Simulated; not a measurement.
A structure of CaF2-ML on GaS (with S of the lower layer towards F of the upper; CaF2-ML a predicted or substrate-bound sheet, here free; layers strained to one cell) off equilibrium:

```
CELL_PARAMETERS angstrom
      3.59134     0.00000     0.00000
     -1.79567     3.11019     0.00000
      0.00000     0.00000    27.64000
ATOMIC_POSITIONS crystal
  S  0.66667 0.33333 0.32562
  Ga 0.33333 0.66667 0.36505
  Ga 0.33333 0.66667 0.45405
  S  0.66667 0.33333 0.49349
  F  0.00000 0.00000 0.60564
  Ca 0.33333 0.66667 0.64001
  F  0.66667 0.33333 0.67438
```

These are PBE (plane waves to 420 eV, PAW) values and carry that method's errors. No spin–orbit coupling. Its k-point mesh 9×9×1, Fermi–Dirac width 0.01 eV. A dipole correction is on.

Question: What forces act on the atoms (eV/Å, in the order given)?

Answer: 
```tsv
atom	Fx	Fy	Fz
S1	0.000	0.000	-0.099
Ga2	0.000	0.000	0.030
Ga3	0.000	0.000	-0.033
S4	0.000	0.000	0.069
F5	0.000	0.000	-0.068
Ca6	0.000	0.000	0.011
F7	0.000	0.000	0.091
```
